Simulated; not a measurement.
# (InAs)6/(InSb)6 zinc blende (001) superlattice on InAs

A (001) superlattice of 6 double layers of InAs and 6 of InSb (both in the zinc blende type), in-plane lattice that of InAs; the cell holds In12As6Sb6. Offsets are the edge of InSb less that of InAs.

Levels used, each named beside its values: PBE (plane waves to 420 eV, PAW); r2SCAN (plane waves to 500 eV, PAW); HSE06 (plane waves to 420 eV, PAW); HSE06 with spin-orbit coupling (plane waves to 420 eV, PAW). Geometries and values that name no level are of the first. Values not marked SOC have no spin–orbit coupling. Its k-point mesh 7×7×1, Fermi–Dirac width 0.01 eV. HSE06 ran on meshes of its own (4×4×1, 5×5×3); its edges and gaps are taken over the mesh and over extra points off it, mostly where PBE has its edges.

- period = 39.78 Å
- in-plane lattice vector = 4.378 Å
- strain of bulk InSb held on this lattice, in plane and along the normal = -6.71 %, then +6.67 %
- PBE gap of the superlattice over the mesh and listed points off it = under 0.05 eV
- HSE06 gap of the superlattice over the mesh and listed points off it = under 0.05 eV
- r2SCAN gap of the superlattice over the mesh and listed points off it = under 0.05 eV
- HSE06+SOC gap of the superlattice over the mesh and listed points off it = under 0.05 eV
- valence offset with the HSE06 line-up = +0.53 eV
- conduction offset with the HSE06 line-up = +0.49 eV

```yaml
crystal:
  lattice:
    - [4.37775, 0.00000, 0.00000]
    - [0.00000, 4.37775, 0.00000]
    - [0.00000, 0.00000, 39.77908]
  atoms:
    - { symbol: In, position: [0.00000, 0.00000, 0.00269] }
    - { symbol: As, position: [0.50000, 0.00000, 0.04154] }
    - { symbol: In, position: [0.50000, 0.50000, 0.08051] }
    - { symbol: As, position: [0.00000, 0.50000, 0.11929] }
    - { symbol: In, position: [0.00000, 0.00000, 0.15814] }
    - { symbol: As, position: [0.50000, 0.00000, 0.19694] }
    - { symbol: In, position: [0.50000, 0.50000, 0.23576] }
    - { symbol: As, position: [0.00000, 0.50000, 0.27457] }
    - { symbol: In, position: [0.00000, 0.00000, 0.31337] }
    - { symbol: As, position: [0.50000, 0.00000, 0.35222] }
    - { symbol: In, position: [0.50000, 0.50000, 0.39100] }
    - { symbol: As, position: [0.00000, 0.50000, 0.42997] }
    - { symbol: In, position: [0.00000, 0.00000, 0.46882] }
    - { symbol: Sb, position: [0.50000, 0.00000, 0.51340] }
    - { symbol: In, position: [0.50000, 0.50000, 0.55771] }
    - { symbol: Sb, position: [0.00000, 0.50000, 0.60227] }
    - { symbol: In, position: [0.00000, 0.00000, 0.64672] }
    - { symbol: Sb, position: [0.50000, 0.00000, 0.69126] }
    - { symbol: In, position: [0.50000, 0.50000, 0.73576] }
    - { symbol: Sb, position: [0.00000, 0.50000, 0.78025] }
    - { symbol: In, position: [0.00000, 0.00000, 0.82479] }
    - { symbol: Sb, position: [0.50000, 0.00000, 0.86924] }
    - { symbol: In, position: [0.50000, 0.50000, 0.91380] }
    - { symbol: Sb, position: [0.00000, 0.50000, 0.95811] }
```
